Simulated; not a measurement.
Start of a relaxation of (BN)1/(BeO)9 wurtzite (10-10) superlattice on BeO (BN held in this type, which need not be the stable form):

```
CELL_PARAMETERS angstrom
      2.71182     0.00000     0.00000
      0.00000     4.40451     0.00000
      0.00000     0.00000    23.27814
ATOMIC_POSITIONS crystal
  B  0.00000 0.00000 0.00000
  N  0.00000 0.37600 0.00000
  B  0.50000 0.50000 0.03067
  N  0.50000 0.87600 0.03067
  Be 0.50000 0.00000 0.09497
  O  0.50000 0.37600 0.09497
  Be 0.00000 0.50000 0.12860
  O  0.00000 0.87600 0.12860
  Be 0.00000 0.00000 0.19586
  O  0.00000 0.37600 0.19586
  Be 0.50000 0.50000 0.22949
  O  0.50000 0.87600 0.22949
  Be 0.50000 0.00000 0.29674
  O  0.50000 0.37600 0.29674
  Be 0.00000 0.50000 0.33037
  O  0.00000 0.87600 0.33037
  Be 0.00000 0.00000 0.39763
  O  0.00000 0.37600 0.39763
  Be 0.50000 0.50000 0.43126
  O  0.50000 0.87600 0.43126
  Be 0.50000 0.00000 0.49852
  O  0.50000 0.37600 0.49852
  Be 0.00000 0.50000 0.53215
  O  0.00000 0.87600 0.53215
  Be 0.00000 0.00000 0.59941
  O  0.00000 0.37600 0.59941
  Be 0.50000 0.50000 0.63304
  O  0.50000 0.87600 0.63304
  Be 0.50000 0.00000 0.70030
  O  0.50000 0.37600 0.70030
  Be 0.00000 0.50000 0.73393
  O  0.00000 0.87600 0.73393
  Be 0.00000 0.00000 0.80118
  O  0.00000 0.37600 0.80118
  Be 0.50000 0.50000 0.83481
  O  0.50000 0.87600 0.83481
  Be 0.50000 0.00000 0.90207
  O  0.50000 0.37600 0.90207
  Be 0.00000 0.50000 0.93570
  O  0.00000 0.87600 0.93570
```

Level of theory: PBE (plane waves to 420 eV, PAW). No spin–orbit coupling. Its k-point mesh 9×6×1, Fermi–Dirac width 0.01 eV.

Held fixed: cell quantities a, b, angles; free forces relaxed under 0.02 eV/Å.

Problem. What does it relax into, and how much energy is released?

Solution. The energy falls by 0.410 eV, and the end has space group Pmn2_1, which the start had and the run cannot lower.

```
CELL_PARAMETERS angstrom
      2.71182     0.00000     0.00000
      0.00000     4.40451     0.00000
      0.00000     0.00000    23.35182
ATOMIC_POSITIONS crystal
  B  0.00000 0.98752 0.00084
  N  0.00000 0.34962 0.00333
  B  0.50000 0.48752 0.02983
  N  0.50000 0.84962 0.02734
  Be 0.50000 0.99115 0.09574
  O  0.50000 0.38061 0.09533
  Be 0.00000 0.50350 0.12955
  O  0.00000 0.87884 0.13066
  Be 0.00000 0.00135 0.19702
  O  0.00000 0.37945 0.19640
  Be 0.50000 0.50207 0.23025
  O  0.50000 0.87951 0.23066
  Be 0.50000 0.00164 0.29753
  O  0.50000 0.37954 0.29730
  Be 0.00000 0.50181 0.33091
  O  0.00000 0.87953 0.33106
  Be 0.00000 0.00173 0.39805
  O  0.00000 0.37954 0.39797
  Be 0.50000 0.50177 0.43151
  O  0.50000 0.87953 0.43157
  Be 0.50000 0.00175 0.49859
  O  0.50000 0.37954 0.49855
  Be 0.00000 0.50175 0.53207
  O  0.00000 0.87954 0.53212
  Be 0.00000 0.00177 0.59916
  O  0.00000 0.37953 0.59910
  Be 0.50000 0.50173 0.63262
  O  0.50000 0.87954 0.63270
  Be 0.50000 0.00181 0.69976
  O  0.50000 0.37953 0.69961
  Be 0.00000 0.50164 0.73314
  O  0.00000 0.87954 0.73337
  Be 0.00000 0.00207 0.80042
  O  0.00000 0.37951 0.80001
  Be 0.50000 0.50135 0.83365
  O  0.50000 0.87945 0.83427
  Be 0.50000 0.00350 0.90112
  O  0.50000 0.37884 0.90001
  Be 0.00000 0.49115 0.93493
  O  0.00000 0.88061 0.93534
```
